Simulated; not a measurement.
Functionals compared on the (100) surface of antifluorite Mg2Si in its 1x1 cell (cut with top plane Si, bottom plane Si), relaxed from an ideal cut (the real face may reconstruct), outermost plane spacing 1.59 Å in the ideal cut (one of several cuts of this face), with 1 Si a cell over the bulk's ratio, in the program (plane waves, PAW). The structure was relaxed with PBE; the other rows are single points on it. Cutoff 420 eV (500 eV for r2SCAN).

Model: 13-atom slab, Mg8Si5, 12.7 Å thick at the start, 6x6x1 mesh, Fermi-Dirac 0.025 eV, dipole correction, all atoms relaxed; symmetry of the start imposed; no spin (no spin-polarised run to compare, though such a face may carry moments), no spin-orbit, no U. The slab shows no gap on its mesh. These notes are the PBE run's.

| functional | work function of the top face (eV) | rough cost of the single point |
|---|---|---|
| PBE | 5.21 | – |
| LDA | 5.36 | roughly 50 core-seconds |
| PBEsol | 5.23 | around 50 core-seconds (rough) |
| RPBE | 5.16 | very roughly 40 core-seconds |
| r2SCAN | … | roughly 90 core-seconds |

**Question.** Fill in the missing entries.

**Answer.** 
- r2SCAN, work function of the top face (eV): 5.37

The program is a code for electronic structure.
